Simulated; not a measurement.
The reference is MgSe in the rock salt structure (space group Fm-3m, No. 225; a = 5.450 Å).

Modification: cell and atoms relaxed at a pressure of 18 GPa.

Levels (PAW): PBEsol (420 eV, scalar-relativistic without spin-orbit coupling); r2SCAN (500 eV, no SOC).

The geometry is relaxed with PBEsol.

| Quantity | Value |
|---|---|
| PBEsol band gap | 2.06 eV |
| PBEsol width of the top valence band | 3.21 eV |
| PBEsol electron mass | 0.52 mₑ along k, 0.24 mₑ across (at X) |

**Question.** What does r2SCAN give at this geometry for the band gap, width of the top valence band and electron mass?

**Answer.** The band gap goes up by 0.75 eV to 2.81 eV; the width of the top valence band decreases by 0.04 eV, from 3.21 eV to 3.17 eV; the electron mass goes from 0.52 mₑ along k, 0.24 mₑ across (at X) to 0.52 mₑ along k, 0.25 mₑ across (at X).

Single points use the geometry relaxed with PBEsol. Their cutoffs differ, which shifts pressures a little. Load acts through the strain it causes; cell and atoms are relaxed under it. Effective masses come from finite differences of ±0.01 Å⁻¹. Along k means along the line from Γ to the band edge. No phonon test of stability was made. Competing high-pressure phases were not computed.
